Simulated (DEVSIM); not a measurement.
# abrupt In0.49Ga0.51P p-n junction

System: abrupt In0.49Ga0.51P p-n junction, at 300 K.

```tsv
layer (left to right)	material	thickness (μm)	Nd (cm⁻³)	Na (cm⁻³)	τn (s)	τp (s)
1	In0.49Ga0.51P	6.80	-	2.9e15	4.3e-8	4.3e-8
2	In0.49Ga0.51P	4.10	2.1e17	-	4.3e-8	4.3e-8
```

Left contact: ohmic. Right contact: ohmic. Voltage is applied to the left contact. Recombination: SRH at mid-gap. Mobility is constant in doping.

This is a model device: material constants are rounded textbook-type values typed into the input, and sizes, dopings and lifetimes were drawn at random. Values at 300 K.

| parameter | In0.49Ga0.51P |
|---|---|
| gap (eV) | 1.89 |
| affinity (eV) | 4 |
| permittivity | 11.8 |
| Nc (cm⁻³) | 9e17 |
| Nv (cm⁻³) | 1.3e19 |
| μn (cm²/Vs) | 1500 |
| μp (cm²/Vs) | 80 |

Model (solved in DEVSIM): 1D drift-diffusion, Boltzmann statistics, complete ionisation; no tunnelling, impact ionisation, image-force lowering or self-heating.

| Property | Result |
|---|---|
| Potential step across the device at zero bias | 1.635 V |
| Largest field in the device at zero bias | 41000 V/cm |
| Dark forward voltage at 1 A/cm² | 1.438 V |
| Dark forward voltage at 100 A/cm² | 1.605 V |

Small-signal capacitance in reverse bias (quasi-static):

```json
[
 {"V (V)": "-0.4", "C (nF/cm²)": "11.0"},
 {"V (V)": "-1", "C (nF/cm²)": "9.64"},
 {"V (V)": "-2", "C (nF/cm²)": "8.18"},
 {"V (V)": "-3", "C (nF/cm²)": "7.23"},
 {"V (V)": "-4", "C (nF/cm²)": "6.55"},
 {"V (V)": "-6", "C (nF/cm²)": "5.62"},
 {"V (V)": "-8", "C (nF/cm²)": "5.00"},
 {"V (V)": "-10", "C (nF/cm²)": "4.55"},
 {"V (V)": "-13", "C (nF/cm²)": "4.05"},
 {"V (V)": "-16", "C (nF/cm²)": "3.69"},
 {"V (V)": "-20", "C (nF/cm²)": "3.33"}
]
```

Dark forward current:

(V (V), J (A/cm²)): (0.10, 1.7e-14); (0.15, 5.0e-14); (0.25, 3.7e-13); (0.30, 1.0e-12); (0.35, 2.7e-12); (0.45, 2.0e-11); (0.50, 5.3e-11); (0.55, 1.4e-10); (0.65, 1.0e-9); (0.70, 2.8e-9); (0.75, 7.7e-9); (0.85, 5.8e-8); (0.90, 1.6e-7); (0.95, 4.4e-7); (1.05, 3.7e-6); (1.10, 1.2e-5); (1.15, 4.3e-5); (1.25, 0.00098); (1.30, 0.0059); (1.35, 0.038); (1.45, 1.6); (1.50, 8.1); (1.55, 31); (1.65, 220); (1.70, 460); (1.75, 830); (1.85, 2000); (1.90, 2800)
